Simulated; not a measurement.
Unnamed-code run on a (001) slab of InSe (cut from a parent of space group no. 194; 8 atoms in the cell): self-consistent single point.

Method: PBE (plane waves, PAW; the unnamed code).

```xyz
8
Lattice="4.0619 0.0000 0.0000 -2.0310 3.5177 0.0000 0.0000 0.0000 28.1064" Properties=species:S:1:pos:R:3 pbc="T T T"
In     0.0000     2.3452    11.0808
In     2.0310     1.1726    17.0256
In     2.0310     1.1726    19.8386
In     0.0000     2.3452     8.2678
Se     0.0000     2.3452    15.7578
Se     2.0310     1.1726    12.3486
Se     2.0310     1.1726     7.0000
Se     0.0000     2.3452    21.1064
```

Reference input (self-consistent single point, DFT, PBE, plane waves, default PAW files): basis.ecutwfc = 420 eV; kpoints.mp_grid.grid = 6 6 1; hamiltonian.xc = pbe; hamiltonian.pseudopotentials = {kind: paw} (the program's default PAW files); scf.occupations.method = fermi_dirac; scf.occupations.width = 0.01 eV. This run's input differs from it in these lines:

Unnamed-code input:
```diff
@@ -16,3 +16,3 @@
 basis:
-  ecutwfc: 420.0 eV
+  ecutwfc: 295.0 eV
 kpoints:
```

Log, with long lists cut:

```
SCF iter   1: F=—  HF=-44271.349124 eV  |F-HF|=—  |Δ(HF+E_count)|=         —  Δρ=2.83e-3  dr2=5.55e-2  ethr=1.77e-3  ⟨swp⟩=7.6  Hψ=2062  notcnv=0
all-band conjugate gradients solve this SCF's bands
preconditioner: auto → Resta (q_TF=auto, 2.218 Å⁻¹)
SCF iter   2: F=—  HF=-44271.339615 eV  |F-HF|=—  |Δ(HF+E_count)|=   9.51e-3  Δρ=1.52e-3  dr2=6.55e-2  ethr=4.78e-5  ⟨swp⟩=2.3  Hψ=1005  notcnv=0  defer=54
   [... lines left out ...]
SCF iter   5: F=—  HF=-44271.333966 eV  |F-HF|=—  |Δ(HF+E_count)|=   5.01e-5  Δρ=1.66e-4  dr2=1.15e-4  ethr=1.30e-6  ⟨swp⟩=2.0  Hψ=530  notcnv=0  defer=54
SCF iter   6: F=—  HF=-44271.333999 eV  |F-HF|=—  |Δ(HF+E_count)|=   3.26e-5  Δρ=2.83e-5  dr2=4.55e-6  ethr=9.91e-8  ⟨swp⟩=2.0  Hψ=534  notcnv=0  defer=54
SCF iter   7: F=—  HF=-44271.333834 eV  |F-HF|=—  |Δ(HF+E_count)|=   1.65e-4  Δρ=8.40e-6  dr2=4.02e-7  ethr=3.92e-9  ⟨swp⟩=2.0  Hψ=737  notcnv=0  defer=54
SCF iter   8: F=-44271.333835 eV  HF=-44271.333835 eV  |F-HF|=2.75e-8  |Δ(HF+E_count)|=   3.89e-7  Δρ=1.67e-6  dr2=1.10e-8  ethr=8.62e-11  ⟨swp⟩=12.4  Hψ=2255  notcnv=0
SCF 1 converged in 8 iterations: F = -44271.333835 eV  dr2 = 1.10e-8
Free energy (F): -44271.333835 eV
Internal energy: -44271.333835 eV  (E = F + TS)
E sigma→0 (E₀):  -44271.333835 eV
Fermi energy:    2.105516 eV
--- Forces (eV/Å), atoms counted from 1 ---
  atom   1  In     0.00000000    -0.00000000    -0.06011903
  atom   2  In    -0.00000000     0.00000000     0.06011903
  atom   3  In    -0.00000000     0.00000000    -0.04982687
  atom   4  In     0.00000000     0.00000000     0.04982687
  atom   5  Se     0.00000000    -0.00000000    -0.09556727
  atom   6  Se    -0.00000000     0.00000000     0.09556727
  atom   7  Se    -0.00000000     0.00000000    -0.12786040
  atom   8  Se     0.00000000    -0.00000000     0.12786040
--- Stress (GPa, compression-positive) ---
        0.554606      -0.000000      -0.000000
        0.000000       0.554606       0.000000
       -0.000000       0.000000       0.500231
  P = ⅓ Tr σ = 0.5365 GPa (5.365 kbar)
  The stress holds the Pulay correction. Without it, at fixed plane waves, as pw.x and ABINIT print it: P = -1.8698 GPa
```

The run converged in 8 iterations. Against the reference run the free energy rises by 66.1 meV/atom, the largest force goes from 0.119 to 0.128 eV/Å and the gap on the mesh moves little (1.083 to 1.079 eV).

The starting cell comes from a database of computed structures (which also holds hypothetical and non-ambient phases and stackings), without a prior relaxation at this level. The slab is cut from that crystal, and its faces are unrelaxed. Its lattice was rescaled by up to half a per cent. Spin polarisation is off. The slab is two whole Se–In–In–Se layers, cut in the van der Waals gap, so that its faces have no broken bonds. The cutoff lies below the one recommended for these files.
